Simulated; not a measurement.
Consider AlNi in the CsCl type structure (space group Pm-3m, No. 221; a = 2.893 Å; non-magnetic).

All numbers come from PBE/PAW, no spin-orbit coupling.

Before the change:

```
Quantity               Result
-------------------  --------
Lattice parameter a  289.3 pm
```

Now apply this change: full substitution Al → P; the structure is relaxed again.

Task: Estimate the effect on the lattice parameter a.

Result: The lattice parameter a shrinks by 0.9 pm to 288.4 pm.

No phonon test of stability was made. As relaxed here, NiP is a hypothetical phase, not in the database extracts checked. Starting moments died away, wholly or in part, for Al → P and the base; another magnetic solution may exist. All final runs are without spin polarisation. An odd electron count without spin: NiP and AlNi.
